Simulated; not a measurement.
## SrSnO₃ (I4/mcm): band-edge transport data

Input:

```
SnSrO3
1.0
   -2.86721     2.86721     4.16810
    2.86721    -2.86721     4.16810
    2.86721     2.86721    -4.16810
Sr Sn O
2 2 6
Cartesian
  0.00000   2.86721   2.08405
  2.86721   0.00000   2.08405
  0.00000   0.00000   0.00000
  0.00000   0.00000   4.16810
  1.75985  -1.10735   4.16810
  1.10735   3.97456   0.00000
  1.10735   1.75985   4.16810
  1.75985   1.10735   0.00000
  0.00000   0.00000   2.08405
  0.00000   0.00000   6.25215
```

Computed with PBE, rigid bands (plane waves, PAW, scalar-relativistic). Condition of this run: functional PBE, cell relaxed with it. How the cell was made: cell and atoms relaxed with PBE.

```json
{
  "band_gap": "1.58 eV",
  "electron conductivity mass (300 K, dilute)": "0.31 (x), 0.31 (y), 0.28 (z) mₑ",
  "hole conductivity mass (300 K, dilute)": "3.8 (x), 3.8 (y), 1.34 (z) mₑ",
  "effective density of states N_c (300 K)": "3.9e18 cm⁻³",
  "effective density of states N_v (300 K)": "6.5e20 cm⁻³",
  "density_of_states_mass_electrons": "0.29 mₑ",
  "density_of_states_mass_holes": "8.8 mₑ",
  "Seebeck coefficient, n-type 1e19 cm⁻³, 300 K": "-154 μV/K",
  "best n-type power factor at 300 K for τ = 10 fs (best axis; densities from 1e16 to 1e21 cm⁻³ tried, whether or not they can be reached)": "2.4 μW/(cm·K²) at 1e19 cm⁻³",
  "Seebeck coefficient, p-type 1e19 cm⁻³, 300 K": "543 μV/K"
}
```

Rigid bands; masses and Seebeck coefficients take one relaxation time τ for all states and one kind of carrier; polarons and phonon drag are left out. Spin-orbit coupling is left out; where it splits the top of the valence band, N_v and the p-type Seebeck coefficient come out somewhat high without it.

Computed structure with no diffraction record at hand here (it may be known, metastable or hypothetical): SrSnO3 (I4/mcm).
